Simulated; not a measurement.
GeS (model structure, started from the litharge type, P4/nmm, No. 129, 4 atoms in the cell) was calculated with LDA (PAW).

Numerical settings: plane-wave cutoff 520 eV, 14×14×10 k mesh (along the axes of the cell as run), Fermi–Dirac smearing 0.05 eV, scalar-relativistic PAW data made under PBE.

Cell (relaxed at this level):

```xyz
4
Lattice="4.5253 0.0000 0.0000 0.0000 4.5253 0.0000 0.0000 0.0000 3.8804" Properties=species:S:1:pos:R:3 pbc="T T T"
Ge     2.2627     0.0000     1.0703
Ge     0.0000     2.2627     2.8101
S      0.0000     0.0000     0.0000
S      2.2627     2.2627     0.0000
```

### Question
Give the computed band gap, direct gap at Γ and bulk modulus.

### Answer

band gap: 0.05 eV (indirect, read only on the points of the k mesh, so an upper bound: a finer mesh may shrink or close it; also under three smearing widths, so not firm)
direct gap at Γ: 2.06 eV
bulk modulus: 30.5 GPa

Note: the bulk modulus is −V dP/dV from two relaxed cells at ±2 % in volume; the relaxation could raise the start's symmetry but not lower it, so the cell can be a saddle point.

Spin–orbit coupling is not included; it can close the smallest gap of 0.05 eV.

Static lattice: no zero-point or thermal effects.

The result took roughly 7 core-minutes.

A model structure was made by putting elements into a prototype or built by hand; it is no filed structure, need not be a known phase, and can be a saddle point held by its symmetry.
